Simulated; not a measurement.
Starting structure for CO on the 1x1 (110) surface of 3C silicon carbide (cut with top plane C + Si), one in a 2x2 cell, started at the site 'over C at depth 1.5 Å'.

Host crystal: 3C silicon carbide, with a band gap (PBE, scalar-relativistic without spin-orbit coupling).

```
CELL_PARAMETERS angstrom
      6.19426     0.00000     0.00000
      0.00000     8.76000     0.00000
      0.00000     0.00000    27.00000
ATOMIC_POSITIONS crystal
  C  0.00000 0.36841 0.35704
  C  0.00000 0.86841 0.35704
  C  0.50000 0.36841 0.35704
  C  0.50000 0.86841 0.35704
  Si 0.25000 0.27125 0.36602
  Si 0.25000 0.77125 0.36602
  Si 0.75000 0.27125 0.36602
  Si 0.75000 0.77125 0.36602
  C  0.25000 0.11854 0.41341
  C  0.25000 0.61854 0.41341
  C  0.75000 0.11854 0.41341
  C  0.75000 0.61854 0.41341
  Si 0.00000 0.99658 0.41191
  Si 0.00000 0.49658 0.41191
  Si 0.50000 0.99658 0.41191
  Si 0.50000 0.49658 0.41191
  C  0.00000 0.37268 0.47117
  C  0.00000 0.87268 0.47117
  C  0.50000 0.37268 0.47117
  C  0.50000 0.87268 0.47117
  Si 0.25000 0.24764 0.47189
  Si 0.25000 0.74764 0.47189
  Si 0.75000 0.24764 0.47189
  Si 0.75000 0.74764 0.47189
  C  0.25000 0.12267 0.52883
  C  0.25000 0.62267 0.52883
  C  0.75000 0.12267 0.52883
  C  0.75000 0.62267 0.52883
  Si 0.00000 0.99762 0.52811
  Si 0.00000 0.49762 0.52811
  Si 0.50000 0.99762 0.52811
  Si 0.50000 0.49762 0.52811
  C  0.00000 0.36850 0.58659
  C  0.00000 0.86850 0.58659
  C  0.50000 0.36850 0.58659
  C  0.50000 0.86850 0.58659
  Si 0.25000 0.24654 0.58809
  Si 0.25000 0.74654 0.58809
  Si 0.75000 0.24654 0.58809
  Si 0.75000 0.74654 0.58809
  C  0.25000 0.11836 0.64296
  C  0.25000 0.61836 0.64296
  C  0.75000 0.11836 0.64296
  C  0.75000 0.61836 0.64296
  Si 0.00000 0.02120 0.63398
  Si 0.00000 0.52120 0.63398
  Si 0.50000 0.02120 0.63398
  Si 0.50000 0.52120 0.63398
  C  0.00000 0.36850 0.70444
  O  0.00000 0.36850 0.74704
```

Calculation: PBE (plane waves to 420 eV, PAW).

Set-up: 50 atoms, 7.7 Å thick at the start under the adsorbate (thin: gaps and levels are the slab's own); mesh 3x3x1; 0.01 eV smearing; dipole correction on; 24 atoms held, the rest relaxed; held to the start's symmetry, so lower structures may exist; no spin, no spin-orbit, no U, no dispersion correction. Held atoms (counted from 1): 1, 2, 3, 4, 5, 6, 7, 8, 9, 10, 11, 12, 13, 14, 15, 16, 17, 18, 19, 20, 21, 22, 23, 24.

Question: Which atoms move most when this structure relaxes, how far, and what energy is gained?

Answer: the energy falls by 0.31 eV. At the end it is bonded to Si. In PBE it is, or lies within 0.03 eV of, the lowest of the starts that converged. Moves over a fifth of the largest (Å, atoms counted from 1):

| atom | Δx | Δy | Δz |
|---|---|---|---|
| O50 | 0.00 | -0.30 | -0.23 |
| C49 | 0.00 | -0.03 | -0.19 |
| Si46 | 0.00 | -0.12 | 0.11 |

Path of the relaxation:

| step | E − E_final (eV) |
|---|---|
| 1 | 0.307 |
| 2 | 0.140 |
| 3 | 0.042 |
| 4 | 0.006 |
| 6 | 0.001 |
| 7 | 0.000 |
| 8 | 0.000 |
| 9 | 0.000 |
